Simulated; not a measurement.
Hypothetical I4_132 Sb: response to strain

The parent structure is Sb (space group I4_132, No. 214; a hypothetical phase, not in the database extracts checked; relaxed with 0.1 eV smearing).

```
CELL_PARAMETERS angstrom
     -3.99112     3.99112     3.99112
      3.99112    -3.99112     3.99112
      3.99112     3.99112    -3.99112
ATOMIC_POSITIONS crystal
  Sb 0.00000 0.25000 0.50000
  Sb 0.25000 0.50000 0.00000
  Sb 0.50000 0.00000 0.25000
  Sb 0.25000 0.25000 0.25000
```

Cartesian axes are those of the cell as printed.

Strains are applied to the cell and any free atomic positions relax; under biaxial strain the out-of-plane vector relaxes too.

Levels (PAW): PBEsol (420 eV, no spin-orbit coupling); r2SCAN (500 eV, spin-orbit coupling left out).

Pressures by level, all at the geometries relaxed with PBEsol:

| case | PBEsol | r2SCAN |
|---|---|---|
| base | 0.0 GPa | 0.2 GPa |
| biaxial strain −0.61 %, plane normal [001], relaxed out of plane | 0.0 GPa | 0.2 GPa |
| biaxial strain −2.51 %, plane normal [110], relaxed out of plane | 0.0 GPa | 0.2 GPa |
| strain tensor (xx, yy, zz, yz, xz, xy) = (−0.15, +0.55, +0.44, −0.72, +1.51, −1.10) % | -0.2 GPa | 0.0 GPa |

Single points use the geometry relaxed with PBEsol. Their cutoffs differ, which shifts pressures a little. No phonon test of stability was made.
